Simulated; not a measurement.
## Cs2AgBiBr6: Ag vacancy, symmetric start

Consider a 20-atom supercell of Cs2AgBiBr6 (space group Fm-3m, No. 225; a = 11.188 Å) at its relaxed geometry.

Perturbation: one Ag atom is removed, atoms relaxed at fixed cell.

Calculations: plane-wave PAW DFT at the PBEsol level (unnamed code 420 eV), no spin-orbit coupling, earlier PAW set. Settings: 3×3×3 k-points, 0.01 eV Fermi–Dirac smearing.

```csv
quantity,base,changed,shift
pressure,0.0 GPa,-0.6 GPa,-0.6 GPa
gap of the supercell,1.10 eV,zero,–
total moment of the cell,–,0.0 μB,–
energy gained by relaxation,–,0.10 eV,–
largest displacement of a host atom from its site in the perfect cell,–,0.18 Å,–
mean distance from the defect site to its nearest host atoms,2.75 Å,2.80 Å,+0.044 Å
```

Final structure:

```yaml
crystal:
  lattice:
    - [-5.59387, 5.59387, 0.00000]
    - [0.00000, 0.00000, 11.18775]
    - [5.59387, 5.59387, 0.00000]
  atoms:
    - { symbol: Cs, position: [0.00000, 0.26610, 0.50000] }
    - { symbol: Cs, position: [0.50000, 0.73390, 0.00000] }
    - { symbol: Cs, position: [0.00000, 0.73390, 0.50000] }
    - { symbol: Cs, position: [0.50000, 0.26610, 0.00000] }
    - { symbol: Ag, position: [0.50000, 0.00000, 0.50000] }
    - { symbol: Bi, position: [0.00000, 0.00000, 0.00000] }
    - { symbol: Bi, position: [0.50000, 0.50000, 0.50000] }
    - { symbol: Br, position: [0.24984, 0.50000, 0.75016] }
    - { symbol: Br, position: [0.74554, 0.00000, 0.25446] }
    - { symbol: Br, position: [0.75016, 0.50000, 0.24984] }
    - { symbol: Br, position: [0.25446, 0.00000, 0.74554] }
    - { symbol: Br, position: [0.75016, 0.50000, 0.75016] }
    - { symbol: Br, position: [0.25446, 0.00000, 0.25446] }
    - { symbol: Br, position: [0.24984, 0.50000, 0.24984] }
    - { symbol: Br, position: [0.74554, 0.00000, 0.74554] }
    - { symbol: Br, position: [0.00000, 0.24950, 0.00000] }
    - { symbol: Br, position: [0.50000, 0.75589, 0.50000] }
    - { symbol: Br, position: [0.00000, 0.75050, 0.00000] }
    - { symbol: Br, position: [0.50000, 0.24411, 0.50000] }
```

In so small a cell the defect repeats every few ångströms: this is an ordered compound, not a dilute defect. The mesh was chosen for an insulator and is coarse for the gapless case. The defect started on the symmetric site and kept its symmetry, so it may sit on a saddle. Spin-orbit coupling, missing from the scalar runs, can matter with Bi. Starting moments died away, wholly or in part, for Ag vacancy; another magnetic solution may exist. No Hubbard U is applied, and correlation can decide whether such a compound is a metal. The defect cell is spin-polarised and ends with 0.0 μB.
